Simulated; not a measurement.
# A computed series for MgB2: response to strain

Consider MgB$_{2}$ (space group P6/mmm, No. 191; relaxed with 0.1 eV smearing).

```
MgB2
1.0
    3.06402     0.00000     0.00000
   -1.53201     2.65352     0.00000
    0.00000     0.00000     3.49767
Mg B
1 2
Direct
  0.00000   0.00000   0.00000
  0.66667   0.33333   0.50000
  0.33333   0.66667   0.50000
```

Cartesian axes are those of the cell as printed.

Strains are applied to the cell and any free atomic positions relax.

All numbers come from plane-wave PAW DFT at the PBEsol level (unnamed code 420 eV), scalar-relativistic without spin-orbit coupling.

Candidates:
(a) uniaxial strain ε_xx = −2.50 %
(b) uniaxial strain ε_xx = +0.50 %
(c) uniaxial strain ε_xx = +1.00 %

Notes on the quantities. energy relative to the base: free energy F.

Order them by energy relative to the base, highest first.

(a) uniaxial strain ε_xx = −2.50 % (+8.2 meV/atom), (c) uniaxial strain ε_xx = +1.00 % (+1.3 meV/atom), (b) uniaxial strain ε_xx = +0.50 % (+0.3 meV/atom)

Whether these cells are dynamically stable was not tested. The final runs are not spin-polarised.
